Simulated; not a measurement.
Base system: K2Sn2O3 (space group R-3m, No. 166; a = 6.0216 Å, c = 14.0887 Å (hexagonal axes)).

Levels (PAW): PBEsol (420 eV, without spin-orbit coupling); HSE06 (420 eV, scalar-relativistic without spin-orbit coupling).

The geometry is relaxed with PBEsol.

```
Quantity          Result
---------------  -------
PBEsol band gap  0.98 eV
```

### Question
How does going to HSE06 change the band gap?

### Answer
The band gap rises by 0.712 eV (0.98 eV → 1.70 eV).

Single points use the geometry relaxed with PBEsol. Stability against distortions was not tested.
